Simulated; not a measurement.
The starting structures come from a database of crystals and need not be the phases stable at ambient conditions.

 Where the default PAW files enter, the runs use the earlier of the program's two default sets.

```yaml
crystal:
  lattice:
    - [3.24090, 0.00000, 0.00000]
    - [0.00000, 4.78800, 0.00000]
    - [0.00000, 0.00000, 4.86658]
  atoms:
    - { symbol: Sn, position: [0.50000, 0.50000, 0.50000] }
    - { symbol: Sn, position: [0.00000, 0.00000, 0.00000] }
    - { symbol: O, position: [0.00000, 0.70815, 0.32104] }
    - { symbol: O, position: [0.00000, 0.29185, 0.67896] }
    - { symbol: O, position: [0.50000, 0.20815, 0.17896] }
    - { symbol: O, position: [0.50000, 0.79185, 0.82104] }
```

Space group of this cell: Pnnm. The cell is taken as given; by r2SCAN its mean pressure is -8.3 GPa.

Calculation: r2SCAN (plane waves, PAW).

The current runs along the normal of the first two printed vectors; no spin-orbit coupling. Scaled by the factor s: the length along the current (ions clamped). Meshes 10×6×6 and 10×6 across the current in all rows.

```csv
s,mean pressure (GPa),slowest mid-gap decay constant κ (1/Å)
0.97,-3.2,0.178
1.00,-8.3,0.163
1.03,-12.6,?
```

Q: Take the slope of the slowest mid-gap decay constant κ against ln s from the two given rows, extrapolate to s = 1.03, and say what the run there gives.

A: Slope = (0.178 − 0.163) / ln 0.97 = -0.492 1/Å. The line gives 0.163 + (-0.492) × ln 1.03 = 0.148 1/Å. The run gives 0.150 1/Å, 0.002 1/Å over the line, 11 % of the predicted step.
